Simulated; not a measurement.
## What biaxial strain +0.38 %, plane normal [110], relaxed out of plane does to Rh

Base system: Rh in the fcc (Cu type) structure (space group Fm-3m, No. 225; a = 3.832 Å; relaxed with 0.1 eV smearing). Axes: x, y, z lie along the cube axes.

Now apply this change: biaxial strain +0.38 %, plane normal [110], relaxed out of plane (Cartesian); in-plane vectors clamped, the third vector and the atoms free.

The values are results of PBE/PAW, no spin-orbit coupling, earlier PAW set, not measurements. Γ-centred 29×29×29 mesh, Fermi–Dirac width 0.1 eV.

```csv
quantity,base,changed,shift
volume per atom,14.07 Å³,14.14 Å³,+0.07 Å³
space group,Fm-3m (No. 225),Immm (No. 71),–
shortest interatomic distance,2.710 Å,2.704 Å,-0.006 Å
energy relative to the base (free energy F),0 meV/atom,+0.7 meV/atom,+0.7 meV/atom
"pressure (mean of the normal stresses, compression positive)",0.0 GPa,-1.3 GPa,-1.3 GPa
band gap,zero,zero,–
out-of-plane strain,–,-0.23 %,–
```

Cost of the whole job for the changed cell (relaxation, final SCF and bands): very roughly 11 core-minutes.

A biaxial case was relaxed in a doubled cell and then solved in the primitive one. Stability against distortions was not tested. All final runs are without spin polarisation.
